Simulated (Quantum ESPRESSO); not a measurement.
**A self-consistent single point of ZnGeP₂ (I-42d, 8 atoms in the cell) with Quantum ESPRESSO**

Computed with PBE, PSlibrary PAW (PBE) pseudopotentials (plane waves; Quantum ESPRESSO).

Input as run:

```fortran
&control
  calculation = 'scf'
  prefix = 'scf'
  outdir = './tmp'
  pseudo_dir = './'
  verbosity = 'high'
  tprnfor = .true.
  tstress = .true.
/
&system
  ibrav = 7
  A = 5.45499800
  C = 10.75420800
  nat = 8
  ntyp = 3
  ecutwfc = 50
  ecutrho = 300
  occupations = 'smearing'
  smearing = 'fermi-dirac'
  degauss = 0.0036749
/
&electrons
  conv_thr = 1.0d-9
/
ATOMIC_SPECIES
Zn    65.3800  Zn.pbe-dn-kjpaw_psl.1.0.0.UPF
Ge    72.6300  Ge.pbe-n-kjpaw_psl.1.0.0.UPF
P     30.9738  P.pbe-n-kjpaw_psl.1.0.0.UPF
ATOMIC_POSITIONS crystal
Zn   -0.50000000    0.25000000    0.75000000
Zn    0.00000000    0.00000000    0.00000000
Ge   -0.50000000    0.75000000    0.25000000
Ge    0.00000000    0.50000000    0.50000000
P    -0.00456000    0.62500000    0.12956000
P    -0.50456000    0.37956000    0.37500000
P    -0.99544000    0.12500000    0.62044000
P    -0.49544000    0.87044000    0.87500000
K_POINTS automatic
4 4 4  0 0 0
```

Output (repeated stretches shortened):

```
     file Zn.pbe-dn-kjpaw_psl.1.0.0.UPF: wavefunction(s)  4S 3D renormalized
     file P.pbe-n-kjpaw_psl.1.0.0.UPF: wavefunction(s)  3S 3P renormalized
     G-vector sticks info
     --------------------
     sticks:   dense  smooth     PW     G-vecs:    dense   smooth      PW
     Sum        2803    1873    561                94745    51569    8573

     bravais-lattice index     =            7
     lattice parameter (alat)  =      10.3085  a.u.
     unit-cell volume          =    1079.7774 (a.u.)^3
     number of atoms/cell      =            8
     number of atomic types    =            3
     number of electrons       =        52.00
     number of Kohn-Sham states=           31
     kinetic-energy cutoff     =      50.0000  Ry
     charge density cutoff     =     300.0000  Ry
     scf convergence threshold =      1.0E-09
     mixing beta               =       0.7000
     number of iterations used =            8  plain     mixing
     Exchange-correlation= SLA  PW   PBX  PBC
                           (   1   4   3   4   0   0   0)

     crystal axes: (cart. coord. in units of alat)
               a(1) = (   0.500000  -0.500000   0.985721 )
               a(2) = (   0.500000   0.500000   0.985721 )
               a(3) = (  -0.500000  -0.500000   0.985721 )

     reciprocal axes: (cart. coord. in units 2 pi/alat)
               b(1) = (  1.000000 -1.000000  0.000000 )
               b(2) = (  0.000000  1.000000  0.507243 )
               b(3) = ( -1.000000  0.000000  0.507243 )

     ./Zn.pbe-dn-kjpaw_psl.1.0.0.UPF
     Pseudo is Projector augmented-wave + core cor, Zval = 12.0
     Shape of augmentation charge: PSQ
     Using radial grid of 1201 points,  6 beta functions with:
     Q(r) pseudized with 0 coefficients

     ./Ge.pbe-n-kjpaw_psl.1.0.0.UPF
     Pseudo is Projector augmented-wave + core cor, Zval =  4.0
     Shape of augmentation charge: PSQ
   [... lines left out ...]
         1        Zn     tau(   1) = ( -0.5000000  0.2500000  0.7500000  )
         2        Zn     tau(   2) = (  0.0000000  0.0000000  0.0000000  )
         3        Ge     tau(   3) = ( -0.5000000  0.7500000  0.2500000  )
         4        Ge     tau(   4) = (  0.0000000  0.5000000  0.5000000  )
         5        P      tau(   5) = ( -0.0045600  0.6250000  0.1295600  )
         6        P      tau(   6) = ( -0.5045600  0.3795600  0.3750000  )
         7        P      tau(   7) = ( -0.9954400  0.1250000  0.6204400  )
         8        P      tau(   8) = ( -0.4954400  0.8704400  0.8750000  )

     number of k points=    13  Fermi-Dirac smearing, width (Ry)=  0.0037
                       cart. coord. in units 2pi/alat
        k(    1) = (   0.0000000   0.0000000   0.0000000), wk =   0.0312500
        k(    2) = (  -0.2500000   0.0000000   0.1268108), wk =   0.2500000
        k(    3) = (   0.5000000   0.0000000  -0.2536216), wk =   0.1250000
   [... 10 lines left out ...]

     Dense  grid:    94745 G-vectors     FFT dimensions: (  72,  72,  72)

     Smooth grid:    51569 G-vectors     FFT dimensions: (  60,  60,  60)

     Initial potential from superposition of free atoms

     starting charge      51.9907, renormalised to      52.0000
     Self-consistent Calculation

     iteration #  1     ecut=    50.00 Ry     beta= 0.70
     Davidson diagonalization with overlap

---- Real-time Memory Report at c_bands before calling an iterative solver
           366 MiB given to the printing process from OS
           129 MiB allocation reported by mallinfo(arena+hblkhd)
------------------
     ethr =  1.00E-02,  avg # of iterations =  4.2

     Threshold (ethr) on eigenvalues was too large:
     Diagonalizing with lowered threshold

     Davidson diagonalization with overlap

---- Real-time Memory Report at c_bands before calling an iterative solver
           423 MiB given to the printing process from OS
           151 MiB allocation reported by mallinfo(arena+hblkhd)
------------------
     ethr =  4.44E-04,  avg # of iterations =  2.0

     total energy              =   -1037.88476716 Ry
     estimated scf accuracy    <       0.23522393 Ry

     iteration #  2     ecut=    50.00 Ry     beta= 0.70
     Davidson diagonalization with overlap

   [... rest of iteration # 2 and start of iteration # 3 left out ...]
------------------
     ethr =  1.95E-04,  avg # of iterations =  2.3

     total energy              =   -1037.94489182 Ry
     estimated scf accuracy    <       0.01344965 Ry

   [... 6 blocks of this kind left out ...]

     iteration # 10     ecut=    50.00 Ry     beta= 0.70
     Davidson diagonalization with overlap

---- Real-time Memory Report at c_bands before calling an iterative solver
           448 MiB given to the printing process from OS
           170 MiB allocation reported by mallinfo(arena+hblkhd)
------------------
     ethr =  3.29E-11,  avg # of iterations =  3.9

     total energy              =   -1037.94863646 Ry
     estimated scf accuracy    <          4.0E-09 Ry

     iteration # 11     ecut=    50.00 Ry     beta= 0.70
     Davidson diagonalization with overlap

---- Real-time Memory Report at c_bands before calling an iterative solver
           448 MiB given to the printing process from OS
           170 MiB allocation reported by mallinfo(arena+hblkhd)
------------------
     ethr =  7.61E-12,  avg # of iterations =  2.8
     End of self-consistent calculation

          k = 0.0000 0.0000 0.0000 (  6483 PWs)   bands (ev):

    -6.6453  -3.6450  -3.6363  -3.6363  -2.7541  -0.4276  -0.3038  -0.2655
    -0.2655  -0.2188  -0.1161  -0.1103   0.0120   0.0286   0.0466   0.0466
     1.5675   2.3107   2.3107   2.6165   2.9477   4.0205   4.0205   6.4765
     6.4765   6.5564   7.9614   7.9711   8.2121   9.7262   9.7263

     occupation numbers
     1.0000   1.0000   1.0000   1.0000   1.0000   1.0000   1.0000   1.0000
     1.0000   1.0000   1.0000   1.0000   1.0000   1.0000   1.0000   1.0000
     1.0000   1.0000   1.0000   1.0000   1.0000   1.0000   1.0000   1.0000
     1.0000   1.0000   0.0000   0.0000   0.0000   0.0000   0.0000

          k =-0.2500 0.0000 0.1268 (  6450 PWs)   bands (ev):

    -6.3816  -4.3408  -3.8505  -3.7395  -2.0960  -0.6904  -0.3142  -0.2549
    -0.2215  -0.1949  -0.1463  -0.0947  -0.0464   0.0127   0.1242   0.3837
     1.6577   2.1293   2.6085   2.9878   3.1905   4.0519   4.1811   4.7624
     5.6771   6.1699   8.6862   8.9574   9.0648   9.5154   9.6332

     occupation numbers
     1.0000   1.0000   1.0000   1.0000   1.0000   1.0000   1.0000   1.0000
     1.0000   1.0000   1.0000   1.0000   1.0000   1.0000   1.0000   1.0000
     1.0000   1.0000   1.0000   1.0000   1.0000   1.0000   1.0000   1.0000
     1.0000   1.0000   0.0000   0.0000   0.0000   0.0000   0.0000

   [... 11 blocks of this kind left out ...]

     the Fermi energy is     7.1480 ev

!    total energy              =   -1037.94863647 Ry
     estimated scf accuracy    <          1.5E-10 Ry
     smearing contrib. (-TS)   =      -0.00000003 Ry
     internal energy E=F+TS    =   -1037.94863643 Ry

     The total energy is F=E-TS. E is the sum of the following terms:
     one-electron contribution =    -187.99877225 Ry
     hartree contribution      =     138.75248702 Ry
     xc contribution           =    -125.13947428 Ry
     ewald contribution        =    -199.10496621 Ry
     one-center paw contrib.   =    -664.45791072 Ry
      -> PAW hartree energy AE =     284.72329449 Ry
      -> PAW hartree energy PS =    -283.34382173 Ry
      -> PAW xc energy AE      =    -786.85065743 Ry
      -> PAW xc energy PS      =     121.01327396 Ry
      -> total E_H with PAW    =     140.13195978 Ry
      -> total E_XC with PAW   =    -790.97685776 Ry

     convergence has been achieved in  11 iterations

     Forces acting on atoms (cartesian axes, Ry/au):

     atom    1 type  1   force =     0.00000000    0.00000000   -0.00000000
     atom    2 type  1   force =     0.00000000    0.00000000    0.00000000
     atom    3 type  2   force =     0.00000000    0.00000000   -0.00000000
     atom    4 type  2   force =    -0.00000000    0.00000000   -0.00000000
     atom    5 type  3   force =     0.00698701    0.00000000    0.00000000
     atom    6 type  3   force =    -0.00000000   -0.00698701    0.00000000
     atom    7 type  3   force =    -0.00698701   -0.00000000   -0.00000000
     atom    8 type  3   force =    -0.00000000    0.00698701    0.00000000

     Total force =     0.013974     Total SCF correction =     0.000018

          total   stress  (Ry/bohr**3)                   (kbar)     P=       19.10
   0.00013252   0.00000000  -0.00000000           19.49        0.00       -0.00
   0.00000000   0.00013252   0.00000000            0.00       19.49        0.00
  -0.00000000   0.00000000   0.00012444           -0.00        0.00       18.31

   JOB DONE.
```

The run converged in 11 iterations.

The starting cell comes from a database of computed structures (which also holds hypothetical and non-ambient phases and stackings), without a prior relaxation at this level. Its lattice was rescaled by a random factor within 2.5 % of one.

Cost on one core of a shared machine: roughly 3 min.
